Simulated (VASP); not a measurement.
## CaF2: stress against strain

CaF2 (fluorite, Fm-3m, 13.516 Å³/atom and stress up to 0.27 GPa in the relaxed cell, cube axes along x, y and z) under a strain ε along a cube axis (axis z), the other axes held. r2SCAN in VASP (plane waves, PAW), 600 eV, 10×10×10 Γ-centred mesh, Gaussian smearing 0.05 eV; ions are relaxed, or left where forces stay under 0.02 eV/Å, within the symmetry of each cell. Stress is positive for a compressed cell.

Here s stands for strain and y for stress zz.

| strain (%) | stress zz (GPa) |
|---|---|
| -1.50 | 2.38 |
| -1.00 | 1.47 |
| -0.50 | 0.60 |
| 0.00 | -0.27 |
| 0.50 | -1.10 |
| 1.00 | -1.93 |
| 1.50 | -2.73 |
| 3.00 | ? |

Taking a straight line for y over the 7 complete rows: Means: s 0, y -0.226. About the means, the sum of products is -11.915 and the sum of squares of s is 7.0000; the slope is their ratio. Least squares gives y = -0.226 - 1.7021·s. Residuals (row less fit): 0.053, -0.006, -0.025, -0.044, -0.023, -0.002, 0.049; standard error 0.041 (degrees of freedom: 5). The slope gives the elastic constant C11 = 170 ± 2 GPa (± standard error of the fit, which holds the terms cut off).

Task: Estimate the missing y (s = 3.00); what did the run itself give?

Result: y = -0.226 - 1.7021 × 3.0 = -5.332 GPa. The calculation gives -5.07 GPa, 0.262 GPa above the prediction (3.5 % of the range of y in the table). The row lies outside the fitted rows, so this is an extrapolation. From the scatter of the fitted rows alone, a prediction at this place has a standard error of 0.064 GPa, so the miss is 4.1 times that.

A polynomial of degree 2 through the 12 other runs of the series gives -5.04 there, so most of the miss is curvature that the fit leaves out. Rows are the converged runs of the series near zero and its far end, less any whose ions stayed unrelaxed beside relaxed ones; series whose fitted rows scatter by over a few per cent of the range, as at a crossing or softening among them, aren't shown in this form. Most that stay on the fit to the last digits aren't either.
